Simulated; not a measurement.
TiO2 under a change: Ti → Cd

Start from TiO$_{2}$ in the anatase structure (space group I4_1/amd, No. 141; a = 3.778 Å, c = 9.584 Å).

Perturbation: full substitution Ti → Cd; the structure is relaxed again.

Level of theory: r2SCAN, PAW, 500 eV (no SOC). Γ-centred 16×16×16 mesh, Fermi–Dirac width 0.05 eV, for the changed cell.

| quantity | base | changed | shift |
|---|---|---|---|
| volume per atom | 11.40 Å³ | 15.24 Å³ | +3.84 Å³ |
| density | 3.88 g/cm³ | 5.25 g/cm³ | +1.37 g/cm³ |
| lattice parameter a | 3.778 Å | 4.146 Å | +0.368 Å |
| c/a ratio | 2.537 | 2.566 | +0.029 |
| space group | I4_1/amd (No. 141) | I4_1/amd (No. 141) | – |
| shortest interatomic distance | 1.933 Å | 2.060 Å | +0.127 Å |
| band gap | 2.53 eV | zero | – |

Final structure:

```xyz
6
Lattice="-2.0730 2.0730 5.3194 2.0730 -2.0730 5.3194 2.0730 2.0730 -5.3194" Properties=species:S:1:pos:R:3 pbc="T T T"
Cd     0.0000     0.0000     5.3194
Cd     2.0730     0.0000     2.6597
O      0.0000     0.0000     3.2593
O      2.0730     0.0000     0.5997
O      2.0730     0.0000     4.7197
O      0.0000     0.0000     7.3794
```

Whether these cells are dynamically stable was not tested. As relaxed here, CdO2 is a hypothetical phase, not in the database extracts checked. The final runs are not spin-polarised.
